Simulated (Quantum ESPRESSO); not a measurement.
**Worked example: self-consistent single point of In₂Ag (I4/mcm, 6 atoms in the cell) in Quantum ESPRESSO**

Computed with LDA (PZ), GBRV 1.5 ultrasoft (LDA) pseudopotentials (plane waves; Quantum ESPRESSO).

Input as run:

```fortran
&control
 calculation = 'scf',
 outdir = './tmp/',
 pseudo_dir = './',
 tprnfor = .true.,
 tstress = .true.,
/
&system
 ibrav = 7,
 celldm(1) = 14.1714530511,
 celldm(3) = 0.732243796347,
 nat = 6,
 ntyp = 2,
 ecutwfc = 40,
 ecutrho = 320,
 occupations = 'smearing',
 smearing = 'marzari-vanderbilt',
 degauss = 0.019992,
/
&electrons
 conv_thr = 1.0d-10,
 mixing_beta = 0.4,
/
ATOMIC_SPECIES
In   114.8180  in_lda_v1.4.uspp.F.UPF
Ag   107.8682  ag_lda_v1.4.uspp.F.UPF
ATOMIC_POSITIONS crystal
In   -0.7981000000    0.1490500000    0.6490500000
In   -0.2019000000    0.8509500000    0.3509500000
In   -0.5000000000    0.3509500000    0.1490500000
In   -0.5000000000    0.6490500000    0.8509500000
Ag    0.0000000000    0.5000000000    0.5000000000
Ag    0.0000000000    0.0000000000    0.0000000000
K_POINTS automatic
4 4 4  1 1 1
```

Output (repeated stretches shortened):

```
     G-vector sticks info
     --------------------
     sticks:   dense  smooth     PW     G-vecs:    dense   smooth      PW
     Sum        3165    1587    473               100693    35605    5759

     bravais-lattice index     =            7
     lattice parameter (alat)  =      14.1715  a.u.
     unit-cell volume          =    1042.0027 (a.u.)^3
     number of atoms/cell      =            6
     number of atomic types    =            2
     number of electrons       =        90.00
     number of Kohn-Sham states=           54
     kinetic-energy cutoff     =      40.0000  Ry
     charge density cutoff     =     320.0000  Ry
     scf convergence threshold =      1.0E-10
     mixing beta               =       0.4000
     number of iterations used =            8  plain     mixing
     Exchange-correlation=  SLA  PZ   NOGX NOGC
                           (   1   1   0   0   0   0   0)

     crystal axes: (cart. coord. in units of alat)
               a(1) = (   0.500000  -0.500000   0.366122 )
               a(2) = (   0.500000   0.500000   0.366122 )
               a(3) = (  -0.500000  -0.500000   0.366122 )

     reciprocal axes: (cart. coord. in units 2 pi/alat)
               b(1) = (  1.000000 -1.000000  0.000000 )
               b(2) = (  0.000000  1.000000  1.365665 )
               b(3) = ( -1.000000  0.000000  1.365665 )

     ./in_lda_v1.4.uspp.F.UPF
     Pseudo is Ultrasoft + core correction, Zval = 13.0
     Using radial grid of  889 points,  6 beta functions with:
     Q(r) pseudized with  6 coefficients,  rinner =    1.400   1.400   1.400
                                                       1.400   1.400

     ./ag_lda_v1.4.uspp.F.UPF
     Pseudo is Ultrasoft + core correction, Zval = 19.0
     Using radial grid of  887 points,  6 beta functions with:
     Q(r) pseudized with  6 coefficients,  rinner =    1.300   1.300   1.300
                                                       1.300   1.300

     atomic species   valence    mass     pseudopotential
     In               13.00   114.81800     In( 1.00)
     Ag               19.00   107.86820     Ag( 1.00)

     16 Sym. Ops., with inversion, found ( 8 have fractional translation)

   Cartesian axes

     site n.     atom                  positions (alat units)
         1        In     tau(   1) = (  -0.6490500   0.1490500   0.0000000  )
         2        In     tau(   2) = (   0.1490500   0.3509500   0.3661219  )
         3        In     tau(   3) = (  -0.1490500   0.3509500  -0.0000000  )
         4        In     tau(   4) = (  -0.3509500   0.1490500   0.3661219  )
         5        Ag     tau(   5) = (   0.0000000   0.0000000   0.3661219  )
         6        Ag     tau(   6) = (   0.0000000   0.0000000   0.0000000  )

     number of k points=    11  Marzari-Vanderbilt smearing, width (Ry)=  0.0200
                       cart. coord. in units 2pi/alat
        k(    1) = (   0.0000000   0.0000000   0.3414163), wk =   0.0625000
        k(    2) = (  -0.2500000   0.0000000   0.6828327), wk =   0.2500000
        k(    3) = (   0.5000000   0.0000000  -0.3414163), wk =   0.2500000
   [... 8 lines left out ...]

     Dense  grid:   100693 G-vectors     FFT dimensions: (  72,  72,  72)

     Smooth grid:    35605 G-vectors     FFT dimensions: (  45,  48,  48)

     Initial potential from superposition of free atoms

     starting charge      82.9999, renormalised to      90.0000

     Self-consistent Calculation

     iteration #  1     ecut=    40.00 Ry     beta= 0.40
     Davidson diagonalization with overlap
     ethr =  1.00E-02,  avg # of iterations =  6.9

     total energy              =   -1070.18431465 Ry
     estimated scf accuracy    <     117.27764934 Ry

     iteration #  2     ecut=    40.00 Ry     beta= 0.40
     Davidson diagonalization with overlap
     ethr =  1.00E-02,  avg # of iterations =  4.9

     total energy              =   -1119.40950980 Ry
     estimated scf accuracy    <      77.98227331 Ry

     iteration #  3     ecut=    40.00 Ry     beta= 0.40
     Davidson diagonalization with overlap
     ethr =  1.00E-02,  avg # of iterations =  3.9

     total energy              =   -1123.16941014 Ry
     estimated scf accuracy    <       9.35063576 Ry

   [... 10 blocks of this kind left out ...]

     iteration # 14     ecut=    40.00 Ry     beta= 0.40
     Davidson diagonalization with overlap
     ethr =  6.21E-12,  avg # of iterations =  2.5

     total energy              =   -1123.80509558 Ry
     estimated scf accuracy    <          4.4E-10 Ry

     iteration # 15     ecut=    40.00 Ry     beta= 0.40
     Davidson diagonalization with overlap
     ethr =  4.89E-13,  avg # of iterations =  2.8

     End of self-consistent calculation

          k = 0.0000 0.0000 0.3414 (  4443 PWs)   bands (ev):

   -82.0368 -82.0283 -45.6037 -45.5932 -45.5932 -45.5837 -45.5837 -45.4956
    -4.4710  -4.4306  -4.4202  -4.4202  -4.4202  -4.3931  -4.3744  -4.3423
    -4.3423  -4.3196  -4.3196  -4.3084  -4.3081  -4.2544  -4.2522  -4.2522
    -4.2314  -4.2225  -4.1996  -4.1996   1.7295   4.2483   4.4717   4.8224
     4.8224   5.0399   5.3268   5.5516   5.8106   5.9434   5.9434   6.8311
     6.8311   7.2387   8.2926   8.6581   8.6581   8.7832   8.9989  12.7636
    12.7924  12.7924  13.7475  14.2886  14.7844  14.9211

          k =-0.2500 0.0000 0.6828 (  4446 PWs)   bands (ev):

   -82.0325 -82.0325 -45.5887 -45.5886 -45.5884 -45.5883 -45.5498 -45.5496
    -4.4784  -4.4462  -4.4440  -4.4212  -4.3906  -4.3752  -4.3692  -4.3687
    -4.3460  -4.3367  -4.3180  -4.3048  -4.2896  -4.2703  -4.2482  -4.2470
    -4.2357  -4.2331  -4.1795  -4.1778   2.8471   3.9095   4.5950   4.7697
     5.1948   5.2195   5.2903   5.3238   5.4161   5.4589   5.4800   5.7204
     6.3175   6.5597   7.5320   8.0004   8.5679  10.8221  10.8566  12.3224
    13.5428  14.4576  14.7043  15.0152  15.5413  15.6028

   [... 9 blocks of this kind left out ...]

     the Fermi energy is    10.1909 ev

!    total energy              =   -1123.80509558 Ry
     estimated scf accuracy    <          2.8E-11 Ry
     smearing contrib. (-TS)   =      -0.00251904 Ry
     internal energy E=F+TS    =   -1123.80257654 Ry

     The total energy is F=E-TS. E is the sum of the following terms:
     one-electron contribution =    -569.64602438 Ry
     hartree contribution      =     337.11858932 Ry
     xc contribution           =    -205.64465131 Ry
     ewald contribution        =    -685.63049017 Ry

     convergence has been achieved in  15 iterations

     Forces acting on atoms (cartesian axes, Ry/au):

     atom    1 type  1   force =    -0.00330897    0.00330897    0.00000000
     atom    2 type  1   force =     0.00330897   -0.00330897    0.00000000
     atom    3 type  1   force =    -0.00330897   -0.00330897   -0.00000000
     atom    4 type  1   force =     0.00330897    0.00330897   -0.00000000
     atom    5 type  2   force =     0.00000000    0.00000000   -0.00000000
     atom    6 type  2   force =     0.00000000    0.00000000    0.00000000

     Total force =     0.009359     Total SCF correction =     0.000031

          total   stress  (Ry/bohr**3)                   (kbar)     P=      -72.10
  -0.00047854   0.00000000   0.00000000          -70.40        0.00        0.00
   0.00000000  -0.00047854  -0.00000000            0.00      -70.40       -0.00
   0.00000000  -0.00000000  -0.00051329            0.00       -0.00      -75.51

   JOB DONE.
```

The run converged in 15 iterations.

The starting cell comes from a database of computed structures, without a prior relaxation at this level. It is a hypothetical polymorph: Ag lies in the In planes, not between them as in the known CuAl₂-type AgIn₂, which has the same space group. With a pressure of about -7 GPa the cell is away from its equilibrium volume at this level.

Cost on one core of a shared machine: roughly 60 s.
